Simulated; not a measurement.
Structure of amorphous Al40O62 on silicon (111) (periodic cell): Atoms 1 to 64 are the crystal's; the lateral cell is the crystal's, and c was relaxed.

```
Al20O31Si32
1.0
    7.73575     0.00000     0.00000
    0.00000    13.39871     0.00000
    0.00000     0.00000    23.70785
Si Al O
64 40 62
Cartesian
  1.85951   1.26171   0.23907
  0.73684   4.92290  23.70560
  1.79590   8.25122   0.28990
  0.26050  11.21982   0.43086
  5.79125   0.79463   0.24372
  4.09246   4.01043   0.27871
  6.20497   8.42084   0.27650
  4.00567  11.25896   0.13125
  0.07807   0.01346   1.07963
  2.04260   3.37767   1.15215
  0.03992   6.89529   1.10080
  2.20536  10.29597   1.32237
  3.74800   0.00955   1.06841
  5.97255   2.98446   1.07905
  3.68093   7.11410   0.99114
  5.94030  10.44917   1.31073
  0.06251   0.13512   3.44554
  2.05003   3.50907   3.50829
  0.04884   6.82682   3.45588
  2.02053  10.16914   3.63435
  3.87417   0.13917   3.43135
  5.91761   3.42026   3.42606
  3.92155   6.98502   3.39064
  5.89093  10.19387   3.62868
  0.10649   2.34905   4.28557
  2.01847   5.77001   4.19833
  0.07875   9.00790   4.34736
  1.97109  12.42971   4.30141
  3.95674   2.34507   4.28009
  5.80140   5.69817   4.14494
  3.94409   9.08266   4.41403
  5.83607  12.45979   4.23803
  0.01822   2.30218   6.66490
  1.91061   5.67881   6.56457
  0.05537   8.93151   6.71845
  1.95084  12.39407   6.64138
  3.89803   2.33757   6.67327
  5.72715   5.64548   6.56707
  3.90039   8.97602   6.75203
  5.81172  12.39223   6.57063
  1.96683   1.21792   7.47284
  7.69752   4.56710   7.32985
  1.98880   7.79637   7.58338
  7.73523  11.21545   7.29279
  5.80638   1.17195   7.46162
  3.76592   4.57229   7.47356
  5.81755   7.81788   7.48482
  3.89528  11.25321   7.35507
  1.88765   1.07815   9.84402
  7.57641   4.53333   9.69372
  1.92784   7.74569  10.01935
  7.68891  11.10100   9.59662
  5.74846   1.07818   9.82379
  3.57447   4.41985   9.88743
  5.57098   7.75998   9.82622
  3.91012  11.21118   9.67045
  7.69817  13.29434  10.43708
  1.59774   3.28144  10.67329
  7.52638   6.71839  10.63489
  1.96590  10.07819  10.34046
  3.82922  13.34844  10.66256
  5.64652   3.36245  10.35379
  3.39045   6.24591  11.44276
  5.77204  10.00676  10.46972
  4.77293   4.66240  15.80772
  0.25610  10.22944  21.88170
  0.51175   8.60598  16.28445
  7.61678  11.05354  19.38529
  5.44275   9.01966  19.49677
  4.01275   9.31409  14.36461
  6.07516   2.51337  19.62933
  0.44224  12.81864  12.73692
  7.02939   6.16385  16.30611
  3.55380  12.22298  17.07150
  0.59735  11.45603  16.60285
  2.88025   8.29648  20.95933
  2.21130   5.92743  16.77526
  1.04543   7.56764  13.39017
  3.18047  11.09909  20.08443
  3.32154   0.82522  19.52388
  3.26383   3.98825  19.15350
  3.34722   1.95602  16.78206
  2.97535   9.03948  17.60209
  5.78324  12.98029  20.91590
  5.22356   3.96227  12.60560
  1.58577   5.48110  21.37913
  6.02425  12.37939  14.76729
  3.79350  12.43857  12.97735
  5.56731  10.27156  16.79939
  2.27215   4.38791  13.87725
  0.19556   0.80977  18.44927
  4.52837   1.94982  14.37370
  0.74628   3.24196  16.95270
  1.08882   2.44501  20.96670
  0.58065   7.76195  19.07544
  6.46712   4.05679  22.50783
  1.68267  10.15585  12.70235
  6.84773   7.32077  21.26462
  6.26747  10.00717  12.86110
  4.69888   6.38628  18.59040
  0.19205   2.58472  13.59940
  5.97596   6.77373  13.47252
  1.34697   0.38062  15.38994
  4.66106   5.64110  21.28811
  2.46066   8.81828  13.70363
  7.42782   6.68961  12.38935
  1.56028   1.22942  19.67476
  4.54093  10.87815  13.60667
  1.73454   8.71380  22.29647
  6.82757   8.70602  22.42468
  1.24840   3.43541  12.37805
  0.99128   3.48199  14.92082
  6.25220   5.82763  22.07848
  4.24964   2.36610  19.56992
  0.92760   1.38520  16.82821
  7.52676  12.75649  15.61206
  3.10759   5.17915  15.40799
  1.98916   3.96353  20.47650
  7.07281   3.04838  21.08522
  0.60973   5.09219  16.88319
  4.91475   0.18007  13.96326
  7.07936  10.04465  15.88204
  4.10118   9.61888  20.62791
  4.51007   4.07591  22.32442
  5.10561  11.94151  16.26577
  7.26828   8.88849  20.03709
  0.18742   9.22213  12.97537
  4.69217   7.86622  23.59896
  0.34164  12.34718  18.22978
  2.20414   8.35922  19.28486
  0.11339   7.31485  14.97817
  5.50340   5.62004  17.15857
  5.35107   7.22854  20.22131
  2.95942   1.31662  15.18056
  1.73475   1.60677  22.33321
  2.15080  12.23725  16.02358
  4.82605   4.80777  19.70374
  4.77383   2.86251  16.02834
  3.03051   5.68649  18.32022
  7.25119   2.71939  18.28372
  6.15811   2.74503  13.62546
  6.13648  10.38794  18.47549
  1.42303  10.84380  20.46894
  6.91088  11.68477  13.32315
  4.13405   5.56278   0.77409
  6.01255   5.51170  14.77388
  3.98386  12.75238  20.35792
  3.75625   3.40053  13.47759
  2.15009   7.67985  16.59013
  3.59090   0.47488  17.78758
  4.56000   8.18591  18.14361
  7.41200   7.54535  17.54546
  6.73551  11.47109  20.90552
  1.33259   9.90459  17.24632
  3.08890   6.50733  21.35895
  2.00177  11.90803  13.17079
  3.43463  10.92558  18.30762
  5.40271   8.44039  13.67835
  6.46945   0.69871  19.63270
  0.66690   0.88633  13.74447
  4.77938   5.83153  12.47829
  4.08856   9.52606  16.09462
  2.24452   6.06778  12.88092
  2.49404   3.24035  17.65827
  0.48535   6.51957  20.39339
  5.76433   0.60619  22.31461
```

Computed with PBE, scalar-relativistic without spin-orbit coupling (plane waves to 420 eV, PAW).

The film was packed at random, melted and quenched on the CHGNet potential while the crystal's atoms were held, annealed with the faces free, and all was then relaxed with DFT. O atoms were pushed apart under 1.9 Å during the dynamics, to hinder bonds among them. The hot cell started wider than the set density and was brought back towards it in steps. It is the lowest in DFT energy of 8 quenches. It is a model cell: composition and starting density were chosen by hand. No dispersion term was used.

Neighbours within Si-Si 2.60 Å, Si-Al 2.55 Å, Si-O 2.12 Å, Al-Al 2.66 Å, Al-O 2.22 Å, O-O 1.58 Å count as bonded. Two cations that share two anions don't count as bonded, nor two that share one unless they lie closer than Si-Si 2.38 Å, Si-Al 2.48 Å, Al-Al 2.59 Å.

Which bonds join crystal and film, and how many per nm² of interface (two interfaces a cell)?

Si-O: 13 (6.3 per nm²), Si-Al: 8 (3.9 per nm²).

Give the coordination and bond lengths of the film's atoms.


```json
{
  "Mean coordination of Al by anions": "4.25 (6 with 3, 19 with 4, 14 with 5, 1 with 6); 8 close contacts or bonds to cations besides",
  "Mean coordination of O": "2.95 (4 with 2, 57 with 3, 1 with 4)",
  "Mean Al-O bond": "1.854 Å (spread 0.074 Å, 170 counted)",
  "Bond angle at Al": "mean 107.6°, spread 21.5°",
  "Bond angle at O": "mean 117.5°, spread 17.0°"
}
```

How many Si atoms have 0, 1, 2, 3 and 4 or more oxygen neighbours?

0: 55, 1: 5, 2: 4.
